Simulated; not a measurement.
Take BeS in the zinc blende structure (space group F-43m, No. 216; a = 4.876 Å) as the base. Axes: x, y, z lie along the cube axes.

It is then changed as follows: uniaxial stress, 8 GPa tension along x, with the cell and atoms free to relax against it.

Levels (PAW): PBE (420 eV, no spin-orbit coupling); r2SCAN (500 eV, spin-orbit coupling left out); HSE06 (420 eV, no spin-orbit coupling); PBE+SOC (420 eV, with spin-orbit coupling).

One geometry, relaxed with PBE, under each level:

The valence-band top lists the three highest levels at Γ (Kramers pairs under SOC), from the VBM.

```tsv
level	band gap	lowest conduction level above the VBM at special points	valence-band top at Γ	electron mass	hole mass	pressure
PBE	2.89 eV	X 2.89 eV; M 3.46 eV; N 4.84 eV; S 4.91 eV	0.00, 0.00, -0.44 eV	0.82 mₑ along k, 0.31 mₑ across (at X)	–	-2.67 GPa
r2SCAN	3.33 eV	X 3.33 eV; M 3.93 eV; N 5.40 eV; S 5.41 eV	–	0.76 mₑ along k, 0.30 mₑ across (at X)	–	-3.18 GPa
HSE06	3.83 eV	X 3.83 eV; M 4.41 eV; N 5.95 eV; Γ 6.47 eV	–	–	–	–
PBE+SOC	2.86 eV	X 2.86 eV; M 3.42 eV; N 4.80 eV; S 4.88 eV	0.00, -0.06, -0.48 eV	0.82 mₑ along k, 0.31 mₑ across (at X)	0.60 mₑ along x, 0.41 mₑ across (at Γ)	-2.67 GPa
```

Single points use the geometry relaxed with PBE. Their cutoffs differ, which shifts pressures a little. HSE06 was sampled on its mesh, a few special points and the semilocal edge points, so its gap is an upper bound. The spin-orbit shifts are approximate. Load acts through the strain it causes; cell and atoms are relaxed under it. Masses are band curvatures over ±0.01 Å⁻¹ around the edge. Along k means along the line from Γ to the band edge. Stability under load was not tested beyond the relaxation. k-point labels follow each cell's own Brillouin zone.
